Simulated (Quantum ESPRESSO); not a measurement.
**Short convergence ladders for SnS₂ (P-3m1, 3 atoms in the cell)**

```yaml
crystal:
  lattice:
    - [3.63175, 0.00000, 0.00000]
    - [-1.81587, 3.14519, 0.00000]
    - [0.00000, 0.00000, 5.87050]
  atoms:
    - { symbol: Sn, position: [0.00000, 0.00000, 0.00000] }
    - { symbol: S, position: [0.33333, 0.66667, 0.25000] }
    - { symbol: S, position: [0.66667, 0.33333, 0.75000] }
```

Base method: PBE, GBRV 1.5 ultrasoft (PBE) pseudopotentials (plane waves; Quantum ESPRESSO).

Base settings: ecutwfc = 40 Ry; ecutrho = 200 Ry; occupations = smearing; smearing = fd; degauss = 0.0036749 Ry; potentials = {Sn: sn_pbe_v1.4.uspp.F.UPF, S: s_pbe_v1.4.uspp.F.UPF}; K_POINTS = automatic 7 7 3 0 0 0; conv_thr = 1e-10 Ry.

Core times come from one kind of shared machine, to one figure; runs under 30 s give none.

**Zone-centre phonons against the cutoff**

In this ladder: occupations = fixed; smearing = default; degauss = default; nbnd = 19; ph.x.tr2_ph = 1e-14; ph.x.fildyn = dyn.G; ph.x.epsil = true; dynmat.x.fildyn = dyn.G; dynmat.x.asr = simple. Moved along: ecutrho.

The mesh stays at the base's, so the ladder's end is converged at best in this setting alone.

Frequencies are those of the unrelaxed cell, without the LO-TO term of polar crystals.

Only quantities that move along the ladder and can be compared are tabulated.

```tsv
ecutwfc	highest zone-centre frequency (cm⁻¹)	lowest optical frequency (cm⁻¹)
20 Ry	345.6	209.2
24 Ry	347.3	212.1
28 Ry	345.5	210.6
40 Ry	346.0	211.5
60 Ry	346.2	211.4
```

Coarsest ecutwfc that holds the highest zone-centre frequency within 1 cm⁻¹ of the last step, with all finer ones: 28 Ry; the step before is off by 1.2 cm⁻¹.

Coarsest ecutwfc that holds the lowest optical frequency within 1 cm⁻¹ of the last step, with all finer ones: 24 Ry; the step before is off by 2.2 cm⁻¹.

**The force threshold of a relaxation**

On SnS2 (P3m1, 3 atoms in the cell): one atom moved by 0.15 angstrom.

In this ladder: calculation = relax; tprnfor = default; tstress = default.

The mesh stays at the base's, so the ladder's end is converged at best in this setting alone.

Only quantities that move along the ladder and can be compared are tabulated.

```csv
forc_conv_thr,free energy less the last step's (meV/atom),largest force left (eV/Å),relaxation steps
0.0078 Ry/bohr,0.13,0.0732,3
0.0039 Ry/bohr,0.13,0.0732,3
0.0019 Ry/bohr,0.05,0.0474,4
0.0012 Ry/bohr,0.00,0.0089,5
0.00078 Ry/bohr,0.00,0.0089,5
0.00019 Ry/bohr,0.00,0.0000,6
3.9e-05 Ry/bohr,0.00,0.0000,6
```

Coarsest forc_conv_thr that holds the largest force left within 0.02 eV/Å of the last step, with all finer ones: 0.0012 Ry/bohr; the step before is off by 0.047 eV/Å.

Coarsest forc_conv_thr that holds the free energy within 0.05 meV/atom of the last step, with all finer ones: 0.0012 Ry/bohr; the step before is off by 0.05 meV/atom.

**The dielectric constant against shifted meshes**

In this ladder: occupations = fixed; smearing = default; degauss = default; nbnd = 19; ph.x.tr2_ph = 1e-14; ph.x.trans = false; ph.x.epsil = true; ph.x.zeu = true.

Only quantities that move along the ladder and can be compared are tabulated.

| K_POINTS | largest Born charge (mean of the diagonal) (e) | mean ε∞ | core time / last (rough) |
|---|---|---|---|
| automatic 3 3 2 1 1 1 | 3.724 | 7.155 | – |
| automatic 4 4 3 1 1 1 | 3.790 | 7.144 | 0.2 |
| automatic 7 7 4 1 1 1 | 3.865 | 7.562 | 0.6 |
| automatic 8 8 5 1 1 1 | 3.867 | 7.590 | 1 |

Coarsest K_POINTS that holds the largest Born charge (mean of the diagonal) within 0.005 e of the last step, with all finer ones: automatic 7 7 4 1 1 1; the step before is off by 0.077 e.

Coarsest K_POINTS that holds the mean ε∞ within 0.1 of the last step, with all finer ones: automatic 7 7 4 1 1 1; the step before is off by 0.45.

On the base run: the starting cell has typed, rounded lattice constants, without a prior relaxation at this level. Its lattice was rescaled by up to half a per cent. In the base run, with a pressure of about 5 GPa the cell is away from its equilibrium volume at this level.
